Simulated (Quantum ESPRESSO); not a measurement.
Troubleshooting Quantum ESPRESSO: a failed run on Na2SrSn4 (C2/c, 14 atoms in the cell). The aim is a self-consistent single point with DFT, PBEsol, plane waves, GBRV 1.5 ultrasoft (PBESOL) pseudopotentials.

Input:

```fortran
&CONTROL
   calculation = 'scf'
   prefix = 'Na2SrSn4'
   outdir = './work'
   pseudo_dir = './'
   tprnfor = .true.
   tstress = .true.
/
&SYSTEM
   ibrav = 0
   nat = 14
   ntyp = 3
   ecutwfc = 40
   ecutrho = 200
   occupations = 'smearing'
   smearing = 'mp'
   degauss = 0.019992
   input_dft = 'scan'
/
&ELECTRONS
   conv_thr = 1.0e-11
   mixing_beta = 0.7
/
ATOMIC_SPECIES
Na    22.9898  na_pbesol_v1.5.uspp.F.UPF
Sr    87.6200  sr_pbesol_v1.uspp.F.UPF
Sn   118.7100  sn_pbesol_v1.4.uspp.F.UPF
CELL_PARAMETERS {angstrom}
   9.50015000    -3.34850000     0.00000000
   9.50015000     3.34850000     0.00000000
  -0.45643000     0.00000000     6.63542000
ATOMIC_POSITIONS {bohr}
Na   10.01328039   -1.24909744   10.03255513
Na   24.59829136   -1.24909744    8.77613465
Na   25.02955520    1.24909744    2.50657139
Na   10.44454423    1.24909744    3.76299187
Sr   17.73704972    3.52582115    3.13478163
Sr   17.30578587   -3.52582115    9.40434489
Sn   14.97516357   -2.62234530    2.85879546
Sn   20.49893587   -2.62234530    3.41076780
Sn   20.06767202    2.62234530    9.68033107
Sn   14.54389972    2.62234530    9.12835872
Sn   29.59425403   -0.24247930   12.36082014
Sn    5.01731771   -0.24247930    6.44786964
Sn    5.44858156    0.24247930    0.17830638
Sn   30.02551788    0.24247930    6.09125688
K_POINTS {automatic}
3 3 3  0 0 0
```

The program printed (abridged):

```
 %%%%%%%%%%%%%%%%%%%%%%%%%%%%%%%%%%%%%%%%%%%%%%%%%%%%%%%%%%%%%%%%%%%%%%%%%%%%%%
     Error in routine set_dft_from_name (2):
     libxc needed for this functional
 %%%%%%%%%%%%%%%%%%%%%%%%%%%%%%%%%%%%%%%%%%%%%%%%%%%%%%%%%%%%%%%%%%%%%%%%%%%%%%

     stopping ...
```

Read the log: what does the program object to, and what is the fix?

The fault is a functional that needs a library missing from this build. The functional is available through Libxc alone, and this build has none. To fix it, delete the `input_dft` line: the functional is then taken from the pseudopotential files, which gives the PBEsol that was wanted. A build with Libxc would know the name, but would set SCAN in place of PBEsol, on potentials made for PBEsol. The program stopped before any SCF iteration.

An input that runs soundly differs in these lines (not the only fix; some lines may just follow from the change or write a value another way):
```diff
-   input_dft = 'scan'
```

With that input, the run converged in 15 iterations: free energy E − TS -24387.4527 eV; Fermi level (on the code's own zero) 7.15 eV; pressure -0.68 GPa; largest force (vector length) 0.087 eV/Å (DFT, PBEsol, plane waves, GBRV 1.5 ultrasoft (PBESOL) pseudopotentials).

On the sound input: the starting cell comes from a database of published, mostly measured structures (it also holds non-ambient and calculated ones), without a prior relaxation at this level.
